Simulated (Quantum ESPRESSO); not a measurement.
**Quantum ESPRESSO run on Co₅O₈ (I-4m2, 13 atoms in the cell): self-consistent single point**

Method of the run: PBEsol+U, PSlibrary PAW (PBE) pseudopotentials (plane waves; Quantum ESPRESSO).

Input:

```fortran
&CONTROL
   calculation = 'scf',
   prefix = 'run',
   outdir = './tmp',
   pseudo_dir = './',
   tprnfor = .true.,
   tstress = .true.,
/
&SYSTEM
   ibrav = 7,
   A = 5.5641500000,
   C = 7.9081800000,
   nat = 13,
   ntyp = 3,
   ecutwfc = 55,
   ecutrho = 330,
   occupations = 'smearing',
   smearing = 'fermi-dirac',
   degauss = 0.0073499,
   nspin = 2,
   starting_magnetization(2) = 0.333,
   input_dft = 'pbesol',
/
&ELECTRONS
   conv_thr = 1.0e-11,
   mixing_beta = 0.4,
/
ATOMIC_SPECIES
Co1   58.9332  Co.pbe-n-kjpaw_psl.1.0.0.UPF
Co2   58.9332  Co.pbe-n-kjpaw_psl.1.0.0.UPF
O     15.9990  O.pbe-n-kjpaw_psl.0.1.UPF
ATOMIC_POSITIONS {alat}
Co1  -0.2451700000    0.5000000000    0.5300640225
Co1   0.0000000000    0.7451700000    0.1805728223
Co1   0.2451700000    0.5000000000    0.5300640225
Co1   0.0000000000    0.2548300000    0.1805728223
Co2  -0.5000000000    0.0000000000    0.3553184224
O    -0.2286200000    0.0000000000    0.1622526044
O    -0.5000000000   -0.2713800000    0.5483842404
O    -0.7713800000    0.0000000000    0.1622526044
O    -0.5000000000    0.2713800000    0.5483842404
O     0.0000000000    0.2795400000    0.5102798928
O    -0.2204600000    0.5000000000    0.2003569520
O    -0.5000000000    0.2204600000   -0.2003569520
O    -0.2795400000    0.0000000000    0.9109937968
K_POINTS {automatic}
5 5 5  0 0 0
HUBBARD {atomic}
U Co1-3d 3.32
U Co2-3d 3.32
```

The program printed (abridged):

```
     file Co.pbe-n-kjpaw_psl.1.0.0.UPF: wavefunction(s)  4S 3D renormalized
     file Co.pbe-n-kjpaw_psl.1.0.0.UPF: wavefunction(s)  4S 3D renormalized
     file O.pbe-n-kjpaw_psl.0.1.UPF: wavefunction(s)  2P renormalized
     G-vector sticks info
     --------------------
     sticks:   dense  smooth     PW     G-vecs:    dense   smooth      PW
     Sum        2527    1667    475                83707    45455    6871

     bravais-lattice index     =            7
     lattice parameter (alat)  =      10.5147  a.u.
     unit-cell volume          =     826.1156 (a.u.)^3
     number of atoms/cell      =           13
     number of atomic types    =            3
     number of electrons       =        93.00
     number of Kohn-Sham states=           56
     kinetic-energy cutoff     =      55.0000  Ry
     charge density cutoff     =     330.0000  Ry
     scf convergence threshold =      1.0E-11
     mixing beta               =       0.4000
     number of iterations used =            8  plain     mixing
     Exchange-correlation= PBESOL
                           (   1   4  10   8   0   0   0)
     Hubbard projectors: atomic
     Hubbard parameters of DFT+U (Dudarev formulation) in eV:
     U(Co1-3d) =  3.3200
     U(Co2-3d) =  3.3200

     crystal axes: (cart. coord. in units of alat)
               a(1) = (   0.500000  -0.500000   0.710637 )
               a(2) = (   0.500000   0.500000   0.710637 )
               a(3) = (  -0.500000  -0.500000   0.710637 )

     reciprocal axes: (cart. coord. in units 2 pi/alat)
               b(1) = (  1.000000 -1.000000  0.000000 )
               b(2) = (  0.000000  1.000000  0.703594 )
               b(3) = ( -1.000000  0.000000  0.703594 )

     ./Co.pbe-n-kjpaw_psl.1.0.0.UPF
     Pseudo is Projector augmented-wave + core cor, Zval =  9.0
     Shape of augmentation charge: PSQ
     Using radial grid of 1193 points,  6 beta functions with:
   [... lines left out ...]

     number of k points=    18  Fermi-Dirac smearing, width (Ry)=  0.0073
                       cart. coord. in units 2pi/alat
        k(    1) = (   0.0000000   0.0000000   0.0000000), wk =   0.0080000
        k(    2) = (  -0.2000000   0.0000000   0.1407189), wk =   0.0640000
        k(    3) = (  -0.4000000   0.0000000   0.2814377), wk =   0.0640000
   [... 15 lines left out ...]

     Dense  grid:    83707 G-vectors     FFT dimensions: (  64,  64,  64)

     Smooth grid:    45455 G-vectors     FFT dimensions: (  50,  50,  50)

     Initial potential from superposition of free atoms

     starting charge      92.9986, renormalised to      93.0000

     STARTING HUBBARD OCCUPATIONS:

     =================== HUBBARD OCCUPATIONS ===================
     ------------------------ ATOM    1 ------------------------
     Tr[ns(  1)] (up, down, total) =   3.50000  3.50000  7.00000
     Atomic magnetic moment for atom   1 =   0.00000
     SPIN  1
     eigenvalues:
       0.700  0.700  0.700  0.700  0.700
     SPIN  2
     eigenvalues:
       0.700  0.700  0.700  0.700  0.700
   [... 4 blocks of this kind left out ...]

     Number of occupied Hubbard levels =   35.0000

     Atomic wfc used for Hubbard projectors are NOT orthogonalized
     Self-consistent Calculation

     iteration #  1     ecut=    55.00 Ry     beta= 0.40
     Davidson diagonalization with overlap
     ethr =  1.00E-02,  avg # of iterations =  2.0

     =================== HUBBARD OCCUPATIONS ===================
     ------------------------ ATOM    1 ------------------------
     Tr[ns(  1)] (up, down, total) =   3.92946  3.87773  7.80720
     Atomic magnetic moment for atom   1 =   0.05173
     SPIN  1
     eigenvalues:
       0.487  0.487  0.985  0.985  0.985
     SPIN  2
     eigenvalues:
       0.470  0.470  0.974  0.982  0.982
   [... 4 blocks of this kind left out ...]

     Number of occupied Hubbard levels =   36.9696

     total energy              =   -1125.13760130 Ry
     estimated scf accuracy    <       3.71114769 Ry

     total magnetization       =     4.99 Bohr mag/cell
     absolute magnetization    =     4.99 Bohr mag/cell

     iteration #  2     ecut=    55.00 Ry     beta= 0.40
     Davidson diagonalization with overlap
     ethr =  3.99E-03,  avg # of iterations =  3.1

   [... lines left out ...]

     total magnetization       =     1.24 Bohr mag/cell
     absolute magnetization    =     3.73 Bohr mag/cell

     iteration # 74     ecut=    55.00 Ry     beta= 0.40
     Davidson diagonalization with overlap
     ethr =  1.00E-13,  avg # of iterations =  3.4

     Magnetic moment per site  (integrated on atomic sphere of radius R)
     atom   1 (R=0.136)  charge=  6.1264  magn= -0.1962
     atom   2 (R=0.136)  charge=  6.1264  magn= -0.1962
     atom   3 (R=0.136)  charge=  6.1264  magn= -0.1962
     atom   4 (R=0.136)  charge=  6.1264  magn= -0.1962
     atom   5 (R=0.137)  charge=  6.1328  magn=  2.1370
     atom   6 (R=0.136)  charge=  5.0955  magn= -0.0138
     atom   7 (R=0.136)  charge=  5.0955  magn= -0.0138
     atom   8 (R=0.136)  charge=  5.0955  magn= -0.0138
     atom   9 (R=0.136)  charge=  5.0955  magn= -0.0138
     atom  10 (R=0.136)  charge=  5.0395  magn= -0.0720
     atom  11 (R=0.136)  charge=  5.0395  magn= -0.0720
     atom  12 (R=0.136)  charge=  5.0395  magn= -0.0720
     atom  13 (R=0.136)  charge=  5.0395  magn= -0.0720
     End of self-consistent calculation

     =================== HUBBARD OCCUPATIONS ===================
     ------------------------ ATOM    1 ------------------------
     Tr[ns(  1)] (up, down, total) =   3.83238  4.00720  7.83958
     Atomic magnetic moment for atom   1 =  -0.17482
     SPIN  1
     eigenvalues:
       0.532  0.532  0.904  0.932  0.932
     SPIN  2
     eigenvalues:
       0.525  0.526  0.983  0.987  0.987
   [... 4 blocks of this kind left out ...]

     Number of occupied Hubbard levels =   38.8676

 ------ SPIN UP ------------

          k = 0.0000 0.0000 0.0000 (  5769 PWs)   bands (ev):

   -11.8006 -10.1429 -10.0838 -10.0766 -10.0766  -9.4182  -9.4182  -9.4076
    -0.0416   0.9501   0.9529   0.9529   2.0303   2.0374   2.4217   2.4217
     2.4260   2.6469   2.6575   2.6721   3.6967   3.6967   3.7077   5.2221
     5.2256   5.2256   5.4903   5.5121   5.5535   5.5704   5.5704   5.5748
     5.5981   5.5981   6.3261   6.3323   7.1787   7.1787   7.1809   7.1892
     7.1980   7.1980   7.7524   7.7648   7.7648   7.7807   7.7874   7.7994
     7.7994  11.0877  11.1091  11.1091  11.2990  11.2990  11.3024  11.4151

          k =-0.2000 0.0000 0.1407 (  5718 PWs)   bands (ev):

   -11.6883 -10.3019 -10.0853 -10.0803 -10.0714  -9.4331  -9.4173  -9.4089
     0.1363   1.1039   1.1041   1.1599   2.0687   2.0747   2.2943   2.2957
     2.3092   2.8007   2.8019   2.9103   3.6378   3.6537   3.6605   4.7650
     4.7717   4.9288   5.1889   5.1976   5.2765   5.4287   5.4344   5.6974
     5.9999   6.0079   6.5390   6.5398   6.8159   7.1780   7.1793   7.1947
     7.3338   7.3416   7.5249   7.6587   7.6691   7.9572   7.9731   7.9743
     8.0932  10.9710  11.0008  11.0081  11.1382  11.1444  11.2179  11.3350

   [... 16 blocks of this kind left out ...]

 ------ SPIN DOWN ----------

          k = 0.0000 0.0000 0.0000 (  5769 PWs)   bands (ev):

   -11.8526 -10.2118  -9.9963  -9.9877  -9.9877  -9.5310  -9.5310  -9.5198
    -0.1721   0.8373   0.8389   0.8389   2.2121   2.2173   2.5331   2.5404
     2.5686   3.5932   3.5932   3.6055   3.6792   3.6842   3.6842   5.1011
   [... lines left out ...]
     the Fermi energy is     8.2412 ev
!    total energy              =   -1126.63518282 Ry
     total magnetization       =     1.24 Bohr mag/cell
     absolute magnetization    =     3.73 Bohr mag/cell
   [... lines left out ...]

     atom    1 type  1   force =    -0.00772627   -0.00000000    0.00381888
     atom    2 type  1   force =     0.00000000    0.00772627   -0.00381888
     atom    3 type  1   force =     0.00772627    0.00000000    0.00381888
     atom    4 type  1   force =     0.00000000   -0.00772627   -0.00381888
     atom    5 type  2   force =    -0.00000000    0.00000000    0.00000000
     atom    6 type  3   force =     0.02327954    0.00000000   -0.01917244
     atom    7 type  3   force =     0.00000000   -0.02327954    0.01917244
     atom    8 type  3   force =    -0.02327954    0.00000000   -0.01917244
     atom    9 type  3   force =     0.00000000    0.02327954    0.01917244
     atom   10 type  3   force =    -0.00000000   -0.00712230    0.00569565
     atom   11 type  3   force =    -0.00712230    0.00000000   -0.00569565
     atom   12 type  3   force =     0.00000000    0.00712230    0.00569565
     atom   13 type  3   force =     0.00712230    0.00000000   -0.00569565

     Total force =     0.065329     Total SCF correction =     0.000002

          total   stress  (Ry/bohr**3)                   (kbar)     P=       46.37
   0.00033228  -0.00000000   0.00000000           48.88       -0.00        0.00
   0.00000000   0.00033228  -0.00000000            0.00       48.88       -0.00
   0.00000000  -0.00000000   0.00028109            0.00       -0.00       41.35

   JOB DONE.
```

The run converged in 74 iterations.

The starting cell comes from a database of computed structures (which also holds hypothetical and non-ambient phases and stackings), without a prior relaxation at this level. Its lattice was rescaled by a random factor within 2.5 % of one. Only one of the five Co atoms was given a starting moment; the other four started at zero and ended with small moments antiparallel to it. This single run tests no other magnetic order. With U or open f shells several self-consistent states can exist. With a pressure of about 5 GPa the cell is away from its equilibrium volume at this level.

Cost on one core of a shared machine: roughly 40 min.
